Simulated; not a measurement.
The reference is SrO in the rock salt structure (space group Fm-3m, No. 225; a = 5.195 Å). Axes: x, y, z lie along the cube axes.

Level of theory: PBE, no spin-orbit coupling.

Strains are applied to the cell and any free atomic positions relax.

One change was made to it. Results:

The band gap decreases by 0.022 eV (3.33 eV → 3.30 eV); the energy rises by 0.9 meV/atom; the smallest direct gap shrinks by 0.02 eV, from 3.42 eV to 3.40 eV; the pressure (mean of the normal stresses, compression positive) stays 0.00 GPa.

**Question.** Which of these changes matches the shifts?
A) tensor shear ε_xy = +0.86 %
B) tensor shear ε_xy = +1.71 %
C) tensor shear ε_xy = +2.00 %
D) tensor shear ε_xy = +1.43 %

**Answer.** A, tensor shear ε_xy = +0.86 %. For comparison, the energy relative to the base in the other runs: tensor shear ε_xy = +1.71 % gives +3.5 meV/atom; tensor shear ε_xy = +2.00 % gives +4.8 meV/atom; tensor shear ε_xy = +1.43 % gives +2.4 meV/atom.

No phonon test of stability was made.
